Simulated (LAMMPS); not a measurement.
Symmetric tilt boundaries about [1-10] in Si (diamond structure) at 0 K, each the lowest of many starting structures.

Computed with classical force field (static), pair style tersoff/mod/c, file Si.tersoff.modc, run in LAMMPS.

```tsv
rotation (°)	energy	Σ	excess volume	plane
55.9	1.03 J/m²	41	-0.09 Å	(338)
70.5	0.990 J/m²	3	-0.04 Å	(112)
121	0.738 J/m²	33	-0.02 Å	(554)
141	0.355 J/m²	9	0.07 Å	(221)
```

Caution (rows 55.9; 70.5; 121): the lowest energy was reached by under three starts, so a lower structure may have been missed.
